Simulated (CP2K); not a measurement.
## A short convergence ladder for Rb (Im-3m, 1 atom in the cell)

```
CELL_PARAMETERS angstrom
      4.90772     0.00000     0.00000
     -1.63591     4.62704     0.00000
     -1.63591    -2.31352     4.00714
ATOMIC_POSITIONS crystal
  Rb 0.00000 0.00000 0.00000
```

Base method: LDA (Pade form), GPW, DZVP-MOLOPT-SR-GTH basis, GTH-PADE potentials (GTH_POTENTIALS) run with CP2K.

Base settings: CUTOFF = 500 Ry; REL_CUTOFF = 50 Ry; SMEAR/METHOD = FERMI_DIRAC; ELECTRONIC_TEMPERATURE = 1160.45 K; KPOINTS/SCHEME = MONKHORST-PACK 4 4 4; GAMMA_CENTERED = T; XC_FUNCTIONAL = PADE; Rb/BASIS_SET = DZVP-MOLOPT-SR-GTH-q9; Rb/POTENTIAL = GTH-PADE-q9; METHOD = GPW.

Core times come from one kind of shared machine, to one figure; runs under 30 s give none.

**The size of a vacancy's supercell**

On Rb (Im-3m, 2 atoms in the cell), and larger cells.

Steps: 2 x 1 x 1 supercell, one Rb atom taken out, nothing relaxed; 2 x 2 x 1 supercell, one Rb atom taken out, nothing relaxed; and so on. The mesh is thinned in proportion up to 8 atoms (2 2 2); the 12-atom cell (3 x 2 x 2) keeps 2 2 2, so it is sampled more densely along its long axis.

Only quantities that move along the ladder and can be compared are tabulated.

| atoms | unrelaxed vacancy energy (eV) | core time / last (rough) |
|---|---|---|
| 2 | 0.200 | – |
| 4 | 0.314 | 0.4 |
| 8 | 0.390 | 0.8 |
| 12 | 0.385 | 1 |

Smallest size that holds the unrelaxed vacancy energy within 0.05 eV of the last step, with all finer ones: 8; the step before is off by 0.070 eV. The cells of 8 and 12 atoms have the same shortest distance between a vacancy and its periodic images, and their meshes differ in density, so their agreement doesn't show that the energy has converged with size.

On the base run: the starting cell has typed, rounded lattice constants, without a prior relaxation at this level. Its lattice was rescaled by up to half a per cent. Values carry the incompleteness of an atom-centred basis.
